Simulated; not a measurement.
AlN under load (space group P6_3mc), r2SCAN with spin-orbit coupling, rigid bands. Condition of this run: hydrostatic pressure of 9 GPa (compression positive) (the target of the relaxation). Band gap 5.18 eV, N_c = 4.76e18 cm⁻³ and N_v = 5.75e19 cm⁻³ at 300 K, conductivity masses along z (a = (3.07, 0.00, 0.00) Å; b = (-1.54, 2.66, 0.00) Å; c = (0.00, 0.00, 4.90) Å) of 0.323 mₑ (electrons) and 0.394 mₑ (holes). Take k_BT = 0.02585 eV.

Q: Find the intrinsic carrier density and the intrinsic Fermi level.

A: n_i = √(N_c N_v) exp(−E_g/2k_BT) = 1.65e19 × exp(−100.19) = 5.1e-25 cm⁻³. The level lies (k_BT/2) ln(N_v/N_c) = 32 meV from mid-gap (positive towards the conduction band). Each 0.1 eV added to the gap lowers n_i by a factor of 6.9.

Q: What thermal injection velocity √(2k_BT/πm) limits a ballistic channel along the direction named?

A: 9.47e6 cm/s for electrons and 8.57e6 cm/s for holes, a ratio of √(m_h/m_e) = 1.10, for dilute carriers.

Q: A film of it is 8 nm thick, with its normal along the direction named. Estimate the confinement energies in an infinite well.

A: ħ²π²/(2m t²) = 0.376 eV·nm²/(m/mₑ × t²) gives 18.2 meV for electrons and 14.9 meV for holes, so the gap would widen to about 5.21 eV. Finite barriers and nonparabolic bands lower this, and with several valleys or bands the heaviest mass along the normal sets the lowest level, not this average.

Rigid bands with the computed gap; masses take one relaxation time for all states. Geometry: cell and atoms relaxed with PBEsol.
